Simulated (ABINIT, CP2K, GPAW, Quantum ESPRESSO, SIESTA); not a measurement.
**One structure in several programs: Al (Fm-3m, 1 atom in the cell)**

Self-consistent single point.

```
Al
1.0
    0.00000     2.06187     2.06187
    2.06187     0.00000     2.06187
    2.06187     2.06187     0.00000
Al
1
Direct
  0.00000   0.00000   0.00000
```

All programs got the same cell, k-point mesh (11 × 11 × 11, with Γ) and kind of occupations (Gaussian smearing of 0.05 eV; in SIESTA's words: OccupationFunction = MP; OccupationMPOrder = 0); potentials, basis and cutoffs are each program's usual ones.

```csv
code,model,pressure (GPa),k-points,cutoff
SIESTA,"GGA PBE, numerical atomic orbitals TZP, PseudoDojo PBE standard norm-conserving potentials (rewritten from UPF to PSML)",-3.92,666,grid 350 Ry
CP2K,"PBE, GPW, DZVP-MOLOPT-SR-GTH basis, GTH-PBE potentials (GTH_POTENTIALS)",-4.41,666,grid 400 Ry
ABINIT,"PBE, norm-conserving pseudopotentials (PseudoDojo nc-sr-05 PBE standard)",-4.36,56,40 Ry
Quantum ESPRESSO,"PBE, PSlibrary PAW (PBE, semicore) pseudopotentials",-4.21,56,35 Ry
GPAW,"PBE, GPAW PAW datasets PBE (gpaw-data 1.0.1)",-4.06,56,600 eV
```

The spread over the programs that give each value: pressure within 0.49 GPa.

The starting cell comes from a database of computed structures (which also holds hypothetical and non-ambient phases and stackings), without a prior relaxation at this level. Its lattice was rescaled by a random factor within 2.5 % of one. On SIESTA's run: Values carry the incompleteness of an atom-centred basis. In the base run, with a pressure of about -4 GPa the cell is away from its equilibrium volume at this level.

**Question.** Why do the programs differ, and what cannot be compared?

**Answer.** Differences of this kind can come from the potentials, where these differ, and from what each basis and cutoff leave unconverged. The zero of total energies and Fermi levels follows the potentials and each program's conventions, so they are not compared here. SIESTA and CP2K use small atom-centred bases, whose incompleteness enters pressures, forces and empty levels differently from a plane-wave cutoff. The programs reduce the same mesh by symmetry to different extents, which changes the work and not the result.

Left out of this page: PySCF, Elk and FLEUR (not drawn, or without a comparable value).
